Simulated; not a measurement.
Where the default PAW files enter, the runs use the earlier of the program's two default sets.

Data:

```xyz
2
Lattice="2.5178 0.0000 0.0000 -1.2589 2.1805 0.0000 1.2589 0.7268 2.0558" Properties=species:S:1:pos:R:3 pbc="T T T"
C      0.0000     1.4537     1.0279
C      1.2589     0.7268     0.5139
```

Space group of this cell: Fd-3m, diamond. The cell is taken as given.

Method: r2SCAN (plane waves, PAW).

The current runs along the normal of the first two printed vectors; no spin-orbit coupling. Scaled by the factor s: all lengths (ions clamped). The meshes follow the cell: 18×18×18 and 18×18 across at s = 0.98, 16×16×16 and 18×18 across at s = 1.00, 16×16×16 and 18×18 across at s = 1.02.

| s | mean pressure (GPa) | band gap on the k-mesh (eV) |
|---|---|---|
| 0.98 | 30.2 | 4.52 |
| 1.00 | -0.2 | 4.36 |
| 1.02 | -24.1 | ? |

Problem. Take the slope of the band gap against ln s from the two given rows, extrapolate to s = 1.02, and say what the run there gives.

Solution. Slope = (4.52 − 4.36) / ln 0.98 = -7.92 eV. The line gives 4.36 + (-7.92) × ln 1.02 = 4.20 eV. The run gives 4.23 eV, close to the line. The gaps are read on k-meshes that differ between the rows and can miss the conduction band's minimum, so the small difference that is left doesn't show a curvature.
